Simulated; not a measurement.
Take Nb in the bcc (W type) structure (space group Im-3m, No. 229; a = 3.3115 Å; relaxed with 0.1 eV smearing) as the base. Axes: x, y, z lie along the cube axes.

All numbers come from PBE, PAW, 420 eV (spin-orbit coupling left out).

Strains are applied to the cell and any free atomic positions relax.

One change was made to it. Results:

The energy grows by 0.7 meV/atom; the shortest interatomic distance decreases by 0.027 Å to 2.841 Å.

Problem. What was done to the base?
A) tensor shear ε_xy = +0.57 %
B) tensor shear ε_xy = +2.00 %
C) tensor shear ε_xy = +1.43 %
D) tensor shear ε_xy = +0.29 %

Solution. C, tensor shear ε_xy = +1.43 %. For comparison, the shortest interatomic distance in the other runs: tensor shear ε_xy = +0.29 % gives 2.862 Å; tensor shear ε_xy = +2.00 % gives 2.830 Å; tensor shear ε_xy = +0.57 % gives 2.857 Å.

Stability against distortions was not tested. The final runs are not spin-polarised.
